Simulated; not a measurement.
A structure of Pb(Se,Te) alloy cell Pb8Se5Te3 (rock salt start) off equilibrium:

```xyz
32
Lattice="-6.3437 6.3440 6.3440 6.3438 -6.3434 6.3434 6.3437 6.3434 -6.3434" Properties=species:S:1:pos:R:3 pbc="T T T"
Pb     6.4821     3.1735    -3.1710
Pb     6.4778     0.1335     0.1263
Pb     6.2097    -3.0455     3.3052
Pb     3.0492     6.4736    -3.1707
Pb    -0.1384     0.0007     0.0018
Pb     3.1719     3.3028     0.1311
Pb     3.2944     0.0010     3.3019
Pb     6.3433     3.0514     3.1712
Pb     3.1719    -3.1726     6.3426
Pb     0.0004     6.3429    -0.1202
Pb     0.0009     3.1703     3.0342
Pb     3.1719     6.3457     3.1740
Pb    -0.0009    -0.1375     6.3420
Pb     3.3023     3.1733     6.2123
Pb    -3.1719     6.2038     3.0321
Pb    -3.3023     3.0406     6.3450
Se     3.1987    -0.0316     6.3225
Se    -3.1987     3.1508     3.1401
Se     3.1446     6.3438     0.0020
Te     0.0000     3.1715     6.3432
Se     3.1991     3.1737     3.1721
Te    -0.0262    -0.0326     9.5165
Se     0.0000     9.4882    -0.0269
Te     3.1719     0.0004     0.0301
Te     0.0262     6.3448     3.1391
Se     3.1698    -3.1742     3.2044
Se     9.5177     0.0327    -0.0025
Se    -0.0323     3.1983     0.0016
Te     3.1718     3.2018    -3.1713
Te     0.0000     0.0010     3.1727
Se     6.3760     3.1733     0.0267
Se     6.3437     0.0282     3.1999
```

Level of theory: PBE (plane waves to 420 eV, PAW). Spin–orbit coupling is left out. Its k-point mesh 3×3×3, Fermi–Dirac width 0.01 eV.

### Question
What forces act on the atoms (eV/Å, in the order given), and what is the pressure?

### Answer
```json
[
 {"atom": "Pb1", "Fx": "-0.252", "Fy": "-0.007", "Fz": "0.001"},
 {"atom": "Pb2", "Fx": "-0.254", "Fy": "-0.255", "Fz": "-0.230"},
 {"atom": "Pb3", "Fx": "0.254", "Fy": "-0.230", "Fz": "-0.255"},
 {"atom": "Pb4", "Fx": "0.253", "Fy": "-0.270", "Fz": "0.005"},
 {"atom": "Pb5", "Fx": "0.252", "Fy": "0.001", "Fz": "-0.007"},
 {"atom": "Pb6", "Fx": "0.000", "Fy": "-0.254", "Fz": "-0.254"},
 {"atom": "Pb7", "Fx": "-0.253", "Fy": "0.005", "Fz": "-0.270"},
 {"atom": "Pb8", "Fx": "0.002", "Fy": "0.279", "Fz": "-0.001"},
 {"atom": "Pb9", "Fx": "0.000", "Fy": "0.002", "Fz": "0.002"},
 {"atom": "Pb10", "Fx": "-0.002", "Fy": "-0.001", "Fz": "0.279"},
 {"atom": "Pb11", "Fx": "-0.003", "Fy": "0.004", "Fz": "0.254"},
 {"atom": "Pb12", "Fx": "0.000", "Fy": "0.008", "Fz": "0.008"},
 {"atom": "Pb13", "Fx": "0.003", "Fy": "0.254", "Fz": "0.004"},
 {"atom": "Pb14", "Fx": "-0.253", "Fy": "-0.003", "Fz": "0.253"},
 {"atom": "Pb15", "Fx": "0.000", "Fy": "0.229", "Fz": "0.229"},
 {"atom": "Pb16", "Fx": "0.253", "Fy": "0.253", "Fz": "-0.003"},
 {"atom": "Se17", "Fx": "-0.032", "Fy": "0.045", "Fz": "0.054"},
 {"atom": "Se18", "Fx": "0.032", "Fy": "0.054", "Fz": "0.045"},
 {"atom": "Se19", "Fx": "0.031", "Fy": "0.005", "Fz": "-0.003"},
 {"atom": "Te20", "Fx": "0.000", "Fy": "-0.004", "Fz": "-0.004"},
 {"atom": "Se21", "Fx": "-0.031", "Fy": "-0.003", "Fz": "0.005"},
 {"atom": "Te22", "Fx": "0.130", "Fy": "0.098", "Fz": "0.001"},
 {"atom": "Se23", "Fx": "0.000", "Fy": "0.025", "Fz": "0.025"},
 {"atom": "Te24", "Fx": "0.001", "Fy": "0.005", "Fz": "-0.074"},
 {"atom": "Te25", "Fx": "-0.130", "Fy": "0.001", "Fz": "0.098"},
 {"atom": "Se26", "Fx": "0.005", "Fy": "-0.002", "Fz": "-0.039"},
 {"atom": "Se27", "Fx": "-0.005", "Fy": "-0.039", "Fz": "-0.002"},
 {"atom": "Se28", "Fx": "0.042", "Fy": "-0.037", "Fz": "-0.008"},
 {"atom": "Te29", "Fx": "-0.001", "Fy": "-0.074", "Fz": "0.005"},
 {"atom": "Te30", "Fx": "0.000", "Fy": "0.003", "Fz": "0.003"},
 {"atom": "Se31", "Fx": "-0.042", "Fy": "-0.008", "Fz": "-0.037"},
 {"atom": "Se32", "Fx": "0.000", "Fy": "-0.086", "Fz": "-0.086"}
]
```

Pressure: 0.34 GPa.
